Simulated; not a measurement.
**PBE against PBEsol: P6_3/mmc Hf2BS, uniaxial strain ε_zz = −3.32 %**

The parent structure is Hf2BS (space group P6_3/mmc, No. 194; a = 3.484 Å, c = 12.152 Å; the MAX phase usually written Hf2SB, which has been synthesised). Axes: x lies along a and z along c of the hexagonal cell.

(Cell as relaxed with PBE.)

Levels (PAW): PBE (420 eV, without spin-orbit coupling); PBEsol (420 eV, spin-orbit coupling left out).

Each level relaxes its own structure.

```csv
base,PBE,PBEsol
volume per atom,15.97 Å³,15.42 Å³
lattice parameter a,3.484 Å,3.445 Å
band gap,zero,zero
```

It is then changed as follows: the cell is compressed by 3.32 % along z with no lateral relaxation, atoms relaxed at fixed cell.

| quantity | PBE | PBEsol |
|---|---|---|
| energy relative to the base (free energy F) | +17 meV/atom | +18 meV/atom |
| pressure (mean of the normal stresses, compression positive) | 5.6 GPa | 6.2 GPa |
| largest internal atomic displacement | 0.014 Å | 0.013 Å |

PBE's energy relative to the base lies 0.7 meV/atom below PBEsol's; PBE's pressure lies 0.54 GPa below PBEsol's. Neither level is exact; PBEsol is the comparison here, not a measurement.

Without a gap, meshes like the base's 15×15×4 leave anisotropic stresses uncertain by several tenths of a GPa, and small strain energies with them. Stability against distortions was not tested. All final runs are without spin polarisation.
